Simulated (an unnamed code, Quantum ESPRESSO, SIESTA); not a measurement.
# LaCO (C2/m, 6 atoms in the cell) computed with different codes at matched settings

Self-consistent single point.

```
LaCO
1.0
    3.54557    -2.00557     0.00000
    3.54557     2.00557     0.00000
   -0.68026     0.00000     7.33580
La C O
2 2 2
Cartesian
  2.04491   0.00000   2.14535
  4.36597   0.00000   5.19044
 -0.35206   0.00000   6.79794
  6.76294   0.00000   0.53786
  4.37001   0.00000   2.78247
  2.04087   0.00000   4.55333
```

Shared settings, as the unnamed code writes them: kpoints.mp_grid.grid = 4 4 2; scf.occupations.method = fermi_dirac; scf.occupations.width = 0.05 eV. Potentials and cutoffs stand in the table.

```csv
code,model,pressure (GPa),largest force (eV/Å),gap on the mesh (eV),cutoff
unnamed code,"PBEsol, PAW files made with PBE",-3.83,0.184,2.941,default
SIESTA,"GGA PBEsol, numerical atomic orbitals DZP, PseudoDojo PBEsol standard norm-conserving potentials (rewritten from UPF to PSML)",-0.31,2.240,3.096,grid 300 Ry
Quantum ESPRESSO,"PBEsol, GBRV 1.5 ultrasoft (PBESOL) pseudopotentials",-3.32,0.216,2.958,40 Ry
```

Size of the force on each atom (eV/Å): Sizes of forces hide their directions.

```json
[
 {"code": "unnamed code", "La1": "0.184", "La2": "0.184", "C3": "0.064", "C4": "0.064", "O5": "0.034", "O6": "0.034"},
 {"code": "SIESTA", "La1": "0.114", "La2": "0.114", "C3": "2.240", "C4": "2.240", "O5": "0.020", "O6": "0.020"},
 {"code": "Quantum ESPRESSO", "La1": "0.162", "La2": "0.162", "C3": "0.216", "C4": "0.216", "O5": "0.028", "O6": "0.028"}
]
```

Gaps are read on the mesh.

The spread over the programs that give each value: pressure within 3.52 GPa; largest force within 2.056 eV/Å; gap on the mesh within 0.155 eV.

SIESTA uses small atom-centred bases, whose incompleteness enters pressures, forces and empty levels differently from a plane-wave cutoff. The unnamed code's pressure is given at a fixed set of plane waves, as the other plane-wave codes print theirs; with its correction for the finite basis it is -3.63 GPa (the shift of 0.21 GPa shows how far the cutoff is from converged). In the pressure, SIESTA (by 3.27) lies more than 1 GPa from the median of the plane-wave programs. In the gap, SIESTA (by 0.146) lies more than 0.12 eV from the median of the plane-wave programs.

On the base mesh (7 7 4) the same programs gave: the unnamed code pressure -3.85 GPa, gap on the mesh 2.942 eV; Quantum ESPRESSO pressure -3.34 GPa, gap on the mesh 2.959 eV; SIESTA pressure -0.35 GPa, gap on the mesh 3.097 eV.

The starting cell comes from a database of computed structures (which also holds hypothetical and non-ambient phases and stackings), without a prior relaxation at this level.

Keys are those of the unnamed code.
